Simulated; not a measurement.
Starting structure for a constructed model of the (111) surface of fcc Pd, a layer of Co in place of the third plane (bottom of the slab: a bare face, its two planes held).

```yaml
crystal:
  lattice:
    - [2.78861, 0.00000, 0.00000]
    - [-1.39431, 2.41501, 0.00000]
    - [0.00000, 0.00000, 27.50000]
  atoms:
    - { symbol: Pd, position: [0.33333, 0.66667, 0.29585] }
    - { symbol: Pd, position: [0.66667, 0.33333, 0.37864] }
    - { symbol: Pd, position: [0.00000, 0.00000, 0.46144] }
    - { symbol: Co, position: [0.33333, 0.66667, 0.54140] }
    - { symbol: Pd, position: [0.66667, 0.33333, 0.62136] }
    - { symbol: Pd, position: [0.00000, 0.00000, 0.70415] }
```

These are PBE (plane waves to 420 eV, PAW) values and carry that method's errors.

Set-up: 6 atoms, 11.2 Å thick at the start; mesh 15x15x1; 0.1 eV smearing; dipole correction on; 2 atoms held, the rest relaxed; held to the start's symmetry, so lower structures may exist; spin-polarised, no spin-orbit, no U. Held atoms (counted from 1): 1, 2.

Q: Which atoms move most when this structure relaxes, how far, and what energy is gained?

A: the energy falls by 0.13 eV. The run ends with a moment of 3.1 μB a cell. In PBE it lies 0.05 eV a 1x1 cell over the lowest computed structure of the same composition (a layer of Co in place of the second plane). Moves over a fifth of the largest (Å, atoms counted from 1):

```
atom    Δx    Δy     Δz
----  ----  ----  -----
Pd5   0.00  0.00  -0.27
Pd6   0.00  0.00  -0.24
Co4   0.00  0.00  -0.11
```

Path of the relaxation:

```json
[
 {"step": "1", "E − E_final (eV)": "0.126", "largest force component (eV/Å)": "0.877"},
 {"step": "2", "E − E_final (eV)": "0.010", "largest force component (eV/Å)": "0.137"},
 {"step": "3", "E − E_final (eV)": "0.000", "largest force component (eV/Å)": "0.038"},
 {"step": "4", "E − E_final (eV)": "0.000", "largest force component (eV/Å)": "0.001"}
]
```
